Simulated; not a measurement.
Time series of an NVE run of PbTiO3 (tetragonal perovskite), cell Ti18Pb18O54, begun in the crystal structure, above the temperature where the real material changes phase or loses its order [in the run: it stayed crystalline; density 6.86 g/cm³, volume +16 % from the start crystal's; under uneven stress (diagonal components 1.3 GPa apart); cell edges 0, +3, +14 % from the start crystal's; besides heat or pressure, so large a change may be the level's miss, or another phase or state]. Computed with PBE (plane waves, PAW). Free energies are counted from the first row's. On the run's last frame a denser k-mesh moved the forces by 0.027 eV/Å rms, the static pressure by -0.04 GPa and the free energy by -2 meV/atom, which is about how far such values are converged.

```tsv
t (fs)	F − F0 (eV)	E_kin (eV)	P (GPa)	gap at the supercell's Γ (eV)
0.0	0.000	16.195	0.59	2.22
60.0	-0.168	16.357	1.11	2.10
120.0	-0.431	16.628	0.05	1.37
180.0	-1.931	18.118	-0.92	2.02
240.0	0.560	15.636	-1.92	1.84
300.0	-3.058	19.245	-0.27	1.79
360.0	-0.609	16.799	1.29	1.35
420.0	-0.594	16.797	-0.42	1.97
480.0	-0.088	16.285	-1.39	1.46
540.0	-1.155	17.343	1.59	1.75
600.0	-0.355	16.540	-0.26	1.96
660.0	-0.129	16.318	-0.28	1.67
720.0	-1.762	17.954	-0.26	1.66
780.0	-0.619	16.817	-0.38	1.52
840.0	-0.798	16.992	-0.42	1.57
900.0	0.107	16.090	2.19	1.82
960.0	-3.631	19.815	-1.59	1.72
1020.0	-0.407	16.597	-0.20	1.47
1080.0	-0.787	16.974	-0.13	2.09
1140.0	0.616	15.579	-0.46	1.67
1200.0	-1.558	17.751	0.35	1.87
1260.0	-1.969	18.163	0.24	1.93
1320.0	-1.994	18.183	-0.45	1.77
1380.0	-0.855	17.048	-0.10	1.95
1440.0	-0.476	16.668	0.32	1.65
1500.0	-0.343	16.536	0.92	1.82
1560.0	0.059	16.136	0.89	1.58
1620.0	0.263	15.934	2.18	2.05
1680.0	-0.930	17.120	3.17	1.98
1740.0	-2.162	18.354	0.08	2.04
1800.0	1.419	14.781	1.48	1.97
1860.0	-0.294	16.486	0.82	1.90
1920.0	-0.889	17.078	0.90	2.10
1980.0	-0.290	16.491	3.39	2.06
2040.0	-1.305	17.490	-0.06	1.62
2100.0	-0.379	16.575	-0.32	1.78
2160.0	-0.035	16.231	-2.71	1.93
2220.0	0.358	15.838	-0.35	1.85
2280.0	0.989	15.203	-0.02	1.48
2340.0	0.734	15.457	-1.15	1.62
2400.0	-1.398	17.590	0.20	1.84
2460.0	0.147	16.050	1.21	1.82
2520.0	-0.881	17.074	0.34	1.59
2580.0	-0.126	16.319	0.44	1.99
2640.0	-1.007	17.193	-1.21	1.76
2700.0	0.464	15.735	-1.13	1.60
2760.0	0.135	16.067	0.28	1.35
2820.0	-0.021	16.219	1.56	1.67
2880.0	0.049	16.147	0.69	1.67
2940.0	0.472	15.724	-0.06	1.63
3000.0	0.944	15.246	0.96	1.77
3060.0	-1.402	17.605	0.45	1.49
```

Q: Estimate the mean temperature and pressure of the run and judge its energy conservation.

A: With 3N − 3 = 267 degrees of freedom, T = 2⟨E_kin⟩/((3N − 3)k_B) = 1447 ± 9 K over all steps; mean pressure 0.19 ± 0.16 GPa; F + E_kin drifts by 0.01 meV/atom per ps, negligible against the kinetic energy. The gap at the supercell's Γ point averages 1.76 eV.
